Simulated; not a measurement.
# Antifluorite Li2O: elastic constant C11 by level of theory

No measured value is used here.

```csv
level (code),value (GPa),cell (Å³/atom)
LDA,230,7.56
PBE,202,8.25
r²SCAN,219,7.97
B3LYP (VWN-RPA form),219,8.02
HSE06,221,7.94
Hartree–Fock,238,7.89
```

Each level is taken at its own relaxed cell. Cutoffs and k meshes differ between the levels. The program's density-functional and Hartree–Fock values are scalar-relativistic unless marked +SOC, with PAW data made under PBE.

The program is a first-principles code.
